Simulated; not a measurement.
Here is the system:

```
CELL_PARAMETERS angstrom
      3.66207     0.00000     0.00000
     -1.83104     3.17145     0.00000
      0.00000     0.00000     4.50842
ATOMIC_POSITIONS crystal
  Pt 0.00000 0.00000 0.00000
  S  0.66667 0.33333 0.25478
  S  0.33333 0.66667 0.74522
```

No spin polarisation.

Calculations: Kohn–Sham DFT with the PBEsol-D3(BJ) functional, run with PAW and 420 eV plane waves, no spin-orbit coupling, earlier PAW set. Settings: 19×19×13 k-points, 0.1 eV Fermi–Dirac smearing.

### Question
Predict the pressure and band gap.

### Answer
- Pressure (mean of the normal stresses, compression positive) = -7.4 GPa
- Band gap = zero

Spin-orbit coupling, missing from the scalar runs, can matter with Pt. The cells carry an imposed strain or load. Stability against distortions was not tested. The final runs are not spin-polarised. The cell was made from PtS2 in the CdI2 type structure (space group P-3m1, No. 164; layered) by this change: isotropic strain +2.88 %. The strain is counted from the cell relaxed with PBEsol-D3(BJ), which pulls the layers much closer together than in real PtS2. Even after the stretch, c stays far too short. The zero gap belongs to this compressed layer spacing: real bulk PtS2 is a semiconductor.
